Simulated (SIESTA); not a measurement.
## SIESTA run on InI (Cmcm, 4 atoms in the cell): self-consistent single point

Method: LDA PW92, numerical atomic orbitals DZP, PseudoDojo LDA standard norm-conserving potentials (rewritten from UPF to PSML) (SIESTA).

Input:

```
# files in the folder: In.psml I.psml (PseudoDojo LDA standard)
SystemName  InI
SystemLabel ini

NumberOfAtoms                4
NumberOfSpecies              2
%block ChemicalSpeciesLabel
  1 49 In
  2 53 I
%endblock ChemicalSpeciesLabel
LatticeConstant              1.0 Ang
%block LatticeVectors
     2.417969000   -6.400467000    0.000000000
     2.417969000    6.400467000    0.000000000
     0.000000000    0.000000000    4.809472000
%endblock LatticeVectors
AtomicCoordinatesFormat      Fractional
%block AtomicCoordinatesAndAtomicSpecies
     0.396730000    0.603270000    0.250000000  1
     0.603270000    0.396730000    0.750000000  1
     0.146100000    0.853900000    0.250000000  2
     0.853900000    0.146100000    0.750000000  2
%endblock AtomicCoordinatesAndAtomicSpecies

XC.functional                LDA
XC.authors                   PW92
PAO.BasisSize                DZP
PAO.EnergyShift              0.01 Ry
MeshCutoff                   300 Ry
%block kgrid.MonkhorstPack
    6   0   0  0.0
    0   6   0  0.0
    0   0   5  0.0
%endblock kgrid.MonkhorstPack
OccupationFunction           FD
ElectronicTemperature        10 K

MaxSCFIterations             150
SCF.Mixer.Method             Pulay
SCF.Mixer.Weight             0.2
SCF.Mixer.History            6
SCF.DM.Tolerance             1.0E-04
Diag.ParallelOverK           true
WriteForces                  true
Charge.Mulliken              end
```

Output (repeated stretches shortened):

```
reinit: Reading from file input.fdf

reinit: System Name: InI
reinit: System Label: ini

coor:   Atomic-coordinates input format  =     Fractional

siesta: Atomic coordinates (Bohr) and species
siesta:      4.56930   2.49813   2.27215  1        1
siesta:      4.56930  -2.49813   6.81644  1        2
siesta:      4.56930   8.56093   2.27215  2        3
siesta:      4.56930  -8.56093   6.81644  2        4

siesta: System type = bulk

initatomlists: Number of atoms, orbitals, and projectors:      4    62   100

siesta: ******************** Simulation parameters ****************************
redata: Spin configuration                          = none
redata: Time-Reversal Symmetry                      = T
redata: Number of Atomic Species                    =        2
redata: Mesh Cutoff                                 =   300.0000 Ry
redata: Net charge of the system                    =     0.0000 |e|
redata: Min. number of SCF Iter                     =        0
redata: Max. number of SCF Iter                     =      150
redata: SCF convergence failure will abort job
redata: SCF mix quantity                            = Hamiltonian
redata: Mix DM or H after convergence               =   F
redata: Recompute H after scf cycle                 =   F
redata: Mix DM in first SCF step                    =   T
redata: No kicks to SCF
redata: DM Mixing Weight for Kicks                  =     0.5000
redata: Require Harris convergence for SCF          =   F
redata: Harris energy tolerance for SCF             =     0.000100 eV
redata: Require DM convergence for SCF              =   T
redata: DM tolerance for SCF                        =     0.000100
redata: Require EDM convergence for SCF             =   F
redata: EDM tolerance for SCF                       =     0.001000 eV
redata: Require H convergence for SCF               =   T
redata: Hamiltonian tolerance for SCF               =     0.001000 eV
   [... lines left out ...]
diag: Parallel distribution                         =     1 x     1
diag: Used triangular part                          = Lower
diag: Absolute tolerance                            =  0.100E-15
diag: Orthogonalization factor                      =  0.100E-05
diag: Memory factor                                 =  1.0000

superc: Internal auxiliary supercell:     5 x     5 x     5  =     125
superc: Number of atoms, orbitals, and projectors:    500   7750  12500

                        Single-point calculation

superc: Internal auxiliary supercell:     5 x     5 x     5  =     125
superc: Number of atoms, orbitals, and projectors:    500   7750  12500

outcell: Unit cell vectors (Ang):
        2.417969   -6.400467    0.000000
        2.417969    6.400467    0.000000
        0.000000    0.000000    4.809472

outcell: Cell vector modules (Ang)   :    6.841970    6.841970    4.809472
outcell: Cell angles (23,13,12) (deg):     90.0000     90.0000    138.6089
outcell: Cell volume (Ang**3)        :    148.8640
new_DM -- step:     1
Initializing Density Matrix...

Attempting to read DM from file... Failed...
DM filled with atomic data:

InitMesh: MESH = 72 x 72 x 90 = 466560
InitMesh: Mesh cutoff (required, used) =   300.000   349.739 Ry

stepf: Fermi-Dirac step function
        iscf     Eharris(eV)        E_KS(eV)     FreeEng(eV)     dDmax    Ef(eV) dHmax(eV)
   scf:    1    -4318.879187    -4312.788403    -4312.788403  0.565241 -2.912442  3.656526
   scf:    2    -4313.212535    -4313.009207    -4313.009207  0.035158 -3.009182  2.537380
   scf:    3    -4313.312695    -4313.190030    -4313.190030  0.071944 -4.235769  0.201223
   scf:    4    -4313.199555    -4313.195892    -4313.195892  0.008184 -4.388492  0.050013
   scf:    5    -4313.196208    -4313.196114    -4313.196114  0.001039 -4.367921  0.021707
   scf:    6    -4313.196098    -4313.196117    -4313.196117  0.001404 -4.395557  0.021670
   scf:    7    -4313.196147    -4313.196134    -4313.196134  0.000543 -4.385957  0.006758
   scf:    8    -4313.196135    -4313.196135    -4313.196135  0.000448 -4.378732  0.004826
   scf:    9    -4313.196136    -4313.196135    -4313.196135  0.000161 -4.381682  0.000025
   scf:   10    -4313.196135    -4313.196135    -4313.196135  0.000001 -4.381684  0.000020
SCF Convergence by DM+H criterion
max |DM_out - DM_in|         :     0.0000011075
max |H_out - H_in|      (eV) :     0.0000196937
SCF cycle converged after 10 iterations

Using DM_out to compute the final energy and forces

siesta: E_KS(eV) =            -4313.1961

siesta: E_KS - E_eggbox =     -4313.1961

siesta: Atomic forces (eV/Ang):
     1    0.000000    0.010113   -0.000000
     2    0.000000   -0.010113   -0.000000
     3   -0.000000    0.099278    0.000000
     4   -0.000000   -0.099278    0.000000
   Tot   -0.000000    0.000000    0.000000
   Max    0.099278
   Res    0.040740    sqrt( Sum f_i^2 / 3N )
   Max    0.099278    constrained

Stress tensor Voigt[x,y,z,yz,xz,xy] (kbar):       27.39       22.90       24.13        0.00       -0.00        0.00
(Free)E + p*V (eV/cell)    -4315.5009
Target enthalpy (eV/cell)    -4313.1961

siesta: Program's energy decomposition (eV):
siesta: Ebs     =      -545.729431
siesta: Eions   =      5562.725256
siesta: Ena     =       757.002297
siesta: Ekin    =      2433.224736
siesta: Enl     =      -688.909170
siesta: Eso     =         0.000000
siesta: Edftu   =         0.000000
siesta: DEna    =        33.404139
siesta: DUscf   =         0.731175
siesta: DUext   =         0.000000
siesta: Ex      =     -1169.085585
siesta: Ec      =      -116.838471
siesta: Exc     =     -1285.924056
siesta: Eharris =     -4313.196135
siesta: Etot    =     -4313.196135
siesta: FreeEng =     -4313.196135

siesta: Atomic forces (eV/Ang):
siesta:      1    0.000000    0.010113   -0.000000
siesta:      2    0.000000   -0.010113   -0.000000
siesta:      3   -0.000000    0.099278    0.000000
siesta:      4   -0.000000   -0.099278    0.000000
siesta: ----------------------------------------
siesta:    Tot   -0.000000    0.000000    0.000000

siesta: Stress tensor (static) (eV/Ang**3):
siesta:     0.017093    0.000000   -0.000000
siesta:     0.000000    0.014295    0.000000
siesta:    -0.000000    0.000000    0.015059

siesta: Cell volume =        148.864035 Ang**3

siesta: Pressure (static):
siesta:                Solid            Molecule  Units
siesta:          -0.00016862         -0.00019121  Ry/Bohr**3
siesta:          -0.01548227         -0.01755630  eV/Ang**3
siesta:         -24.80532934        -28.12829534  kBar

mulliken: Atomic and Orbital Populations:

Species: In
Atom  Qatom  Qorb
               5s      5s      5py     5pz     5px     5py     5pz     5px
               4dxy    4dyz    4dz2    4dxz    4dx2-y2 5dxy    5dyz    5dz2
               5dxz    5dx2-y2
   1 13.524   1.676   0.096   0.387   0.359   0.343   0.013   0.005   0.004
              2.005   2.004   2.007   2.008   2.006   0.089   0.112   0.076

              0.198   0.134
   2 13.524   1.676   0.096   0.387   0.359   0.343   0.013   0.005   0.004
              2.005   2.004   2.007   2.008   2.006   0.089   0.112   0.076

              0.198   0.134

Species: I
Atom  Qatom  Qorb
               5s      5s      5py     5pz     5px     5py     5pz     5px
               5Pdxy   5Pdyz   5Pdz2   5Pdxz   5Pdx2-y2
   3  6.476   1.659   0.129   1.389   1.367   1.368   0.165   0.179   0.171
              0.007   0.005   0.006   0.018   0.012
   4  6.476   1.659   0.129   1.389   1.367   1.368   0.165   0.179   0.171
              0.007   0.005   0.006   0.018   0.012

mulliken: Qtot =       40.000

Mulliken Atomic Populations:
Atom #   charge [q] valence [e]  Species
     1    -0.523567   13.523567  In
     2    -0.523567   13.523567  In
     3     0.523567    6.476433  I
     4     0.523567    6.476433  I
 Total    -0.000000
```

The run converged in 10 iterations.

The starting cell comes from a database of computed structures (which also holds hypothetical and non-ambient phases and stackings), without a prior relaxation at this level. Its lattice was rescaled by up to half a per cent. Values carry the incompleteness of an atom-centred basis.

Cost on one core of a shared machine: roughly 60 s.
